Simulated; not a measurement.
## Ga(P,N): Ga₄NP₃

A 16-atom cell of Ga(P,N) started in the zinc blende structure, site fractions P 0.750, N 0.250, short-range order -0.11 in the first shell of the mixed sites (0 is random, a negative value favours unlike neighbours), space group Amm2 at the end, an ordered arrangement that its symmetry holds.

The mixing enthalpy is taken against the end members in the zinc blende type (which need not be the stable form of GaN), relaxed in the same cell and mesh.

The numbers are results of PBE (plane waves to 420 eV, PAW), not measurements. No spin–orbit coupling; PBE gaps are too small against experiment. Its k-point mesh 4×4×4, Fermi–Dirac width 0.01 eV.

* **volume per atom**: 18.44 Å³
* **Ga–P bonds**: 2.350 Å on average, from 2.293 to 2.418 (24)
* **Ga–N bonds**: 2.121 Å on average, from 2.054 to 2.187 (8)
* **mixing enthalpy per site of the mixed sublattice**: 337 meV
* **departure of the mean lattice parameter from Vegard's line**: +0.3 %
* **PBE gap over the mesh and listed points off it**: closed or nearly so

```xyz
16
Lattice="0.0034 5.2774 5.2864 5.2898 0.0000 5.2898 5.2864 5.2774 0.0034" Properties=species:S:1:pos:R:3 pbc="T T T"
Ga     0.0000    -0.2073     0.0000
Ga     2.7762     2.7538     0.1347
Ga     2.6449     0.0060     2.6449
Ga     5.1552     2.7538     2.5136
Ga     0.1347     2.7538     2.7762
Ga     2.6449     5.0701     2.6449
Ga     2.5136     2.7538     5.1552
Ga     5.2898     5.2834     5.2898
P      1.3207     1.3285     1.3207
N      3.9657     3.9322     1.3241
P      3.9691     1.3285     3.9691
P      6.6106     3.9367     3.9691
N      1.3241     3.9322     3.9657
P      3.9656     6.6059     3.9656
P      3.9691     3.9367     6.6106
P      6.6140     6.6059     6.6140
```
